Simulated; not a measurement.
A working input for a (001) slab of HfAs (cut from a parent of space group no. 191; 12 atoms in the cell) (DFT, PBE, plane waves, default PAW files):

Input:
```yaml
crystal:
  lattice:
    - [6.242299, 0.000000, 0.000000]
    - [-3.121149, 5.405989, 0.000000]
    - [0.000000, 0.000000, 21.395800]
  atoms:
    - { symbol: Hf, position: [0.500000, 0.000000, 0.442391] }
    - { symbol: Hf, position: [0.500000, 0.500000, 0.442391] }
    - { symbol: Hf, position: [1.000000, 0.500000, 0.442391] }
    - { symbol: Hf, position: [0.500000, 0.000000, 0.672833] }
    - { symbol: Hf, position: [0.500000, 0.500000, 0.672833] }
    - { symbol: Hf, position: [1.000000, 0.500000, 0.672833] }
    - { symbol: As, position: [0.000000, 0.000000, 0.442391] }
    - { symbol: As, position: [0.333333, 0.666667, 0.327167] }
    - { symbol: As, position: [0.666667, 0.333333, 0.327167] }
    - { symbol: As, position: [0.000000, 0.000000, 0.672833] }
    - { symbol: As, position: [0.333333, 0.666667, 0.557609] }
    - { symbol: As, position: [0.666667, 0.333333, 0.557609] }
kpoints:
  mp_grid: { grid: [4, 4, 1] }
hamiltonian:
  xc: pbe
  pseudopotentials: { kind: paw }
scf:
  occupations: { method: fermi_dirac, width: 0.1 }
output:
  forces: true
  eigenvalues: true
  stress: true
```

The run converged in 9 iterations: free energy E − TS (on the zero of these files) -123462.4255 eV; Fermi level (on the code's own zero) 2.58 eV; pressure averaged over the cell with its vacuum -6.26 GPa; largest force (vector length) 2.160 eV/Å. Each of these slips is then made, one at a time:

(1)
```diff
-  mp_grid: { grid: [4, 4, 1] }
+  mp_grid: { grid: [1, 1, 1] }
-  occupations: { method: fermi_dirac, width: 0.1 }
+  occupations: { method: fermi_dirac, width: 0.001 }
```

(2)
```diff
-  occupations: { method: fermi_dirac, width: 0.1 }
+  occupations: { method: fixed }
```

(3)
fractional positions typed under position_ang

Question: Predict the outcome of each change.

Answer: 
(1) A very narrow smearing on a coarse mesh in a metal. The run converged in 16 iterations without an error; against the sound input the free energy rises by 21.4 meV/atom and the largest force goes from 2.160 to 1.563 eV/Å. The sound run's free energy holds a smearing term −TS of −0.39 eV for the cell, which is practically zero here; its loss is larger than the whole rise, so the rise doesn't measure the error of the mesh.

(2) Fixed (insulator-type) occupations in a metal. The run converged in 16 iterations without an error; against the sound input the free energy goes up by 38.4 meV/atom and the largest force goes from 2.160 to 2.062 eV/Å. Only part of this rise comes from the loss of smearing; the rest comes from filling the same number of bands at every k-point although the bands overlap. The full log also holds (shortened here): “WARN: iter 1: σ=0 fill of 123 bands saw a band overlap (occupied 2.6410 eV > unoccupied 2.3174 eV) — on an unconverged iterate often a transient of an (band_overlap_at_count)”.

(3) Fractional and Cartesian coordinates mixed up. The program stopped before any SCF iteration.
```
SCF: the overlap matrix is not positive definite, so this SCF or pass stopped before solving anything: energies and bands computed with it would not be physical. With PAW pseudopotential files every eigenvalue of that matrix must be above 0; at 10 of 10 k-points the lowest is not, and the worst, at k-point 0 (counted from zero), is -2.0e0 (as compu [...]
```

The starting cell was generated: these elements placed on a structure prototype, without a prior relaxation; it need not be a known phase or ordering of this composition. The slab is cut from that crystal, and its faces are unrelaxed. Its lattice was rescaled in the plane by a random factor within 2.5 % of one. Spin polarisation is off, though cut faces can carry moments; the slab shows no gap. The two faces of this cut differ, and no dipole correction was used. In the base run, forces exceed 1 eV/Å.

Left out of this page: 3 runs of the series outside the window shown, repeating another row's setting, or not comparable; 1 run of the series stopped by limits of time or memory.
